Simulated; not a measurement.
Consider WSi₂ (space group I4/mmm, No. 139; a = 3.2289 Å, c = 7.8697 Å; relaxed with 0.1 eV smearing). Axes: x, y, z lie along a, b, c of the conventional cell.

Level of theory: Kohn–Sham DFT with the PBE functional, run with PAW and 420 eV plane waves, spin-orbit coupling left out.

Base values:

```
Item        Value
--------  -------
Pressure  0.0 GPa
```

It is then changed as follows: uniaxial strain ε_xx = −0.50 %, all other strain components held at zero, atoms relaxed at fixed cell.

**Question.** What does the calculation give for the pressure after the change?

**Answer.** The pressure (mean of the normal stresses, compression positive) goes from zero to 1.1 GPa.

Whether these cells are dynamically stable was not tested. All final runs are without spin polarisation.
